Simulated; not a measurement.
The slab is C(111) 1x1 surface, 12 top atoms, 3 bilayers, bottom bilayer H-capped and fixed, every top atom capped by H; cell 7.5 x 8.7 Å; H removed to leave two neighbouring bare sites; about 5 Å thick over the host's atoms, 36 atoms held. The numbers are results of PBE-D3(BJ) (plane waves to 420 eV, PAW), not measurements. Sampling: 2x1x1 k points. Some slab states were started with spin and the others were run without it. No spin-orbit coupling. Slab thickness, cell and mesh are as stated and are not converged limits. Energies are static: no zero-point or thermal part. Each state was relaxed from one prepared geometry.

One HfCl4 a cell is brought to C(111):H with two neighbouring bare sites. Relaxed result near the molecule:

| atom | x (Å) | y (Å) | z (Å) |
|---|---|---|---|
| H(14) | -0.006 | -0.009 | 7.821 |
| H(29) | -0.005 | 4.358 | 7.827 |
| H(30) | 1.262 | 6.541 | 7.823 |
| H(45) | 2.520 | -0.012 | 7.818 |
| H(46) | 3.809 | 2.159 | 7.833 |
| C(47) | 2.519 | 4.358 | 6.606 |
| H(76) | 5.033 | -0.006 | 7.820 |
| H(77) | -1.265 | 2.169 | 7.820 |
| Hf(a0) | 1.736 | 2.197 | 10.769 |
| Cl(a1) | 2.275 | 4.173 | 9.696 |
| Cl(a2) | 3.317 | 0.541 | 10.382 |
| Cl(a3) | -0.429 | 1.475 | 10.344 |
| Cl(a4) | 1.826 | 2.656 | 13.030 |

Question: What is the adsorption energy against the free HfCl4 and the slab before, and how much of it is dispersion?

Answer: -0.59 eV (negative: bound); the D3 term gives -0.64 eV of it. Its closest contacts to the rest of the cell: Cl(a2)...H(45) 2.74 Å, Cl(a3)...H(77) 2.75 Å, Cl(a1)...H(29) 2.95 Å.
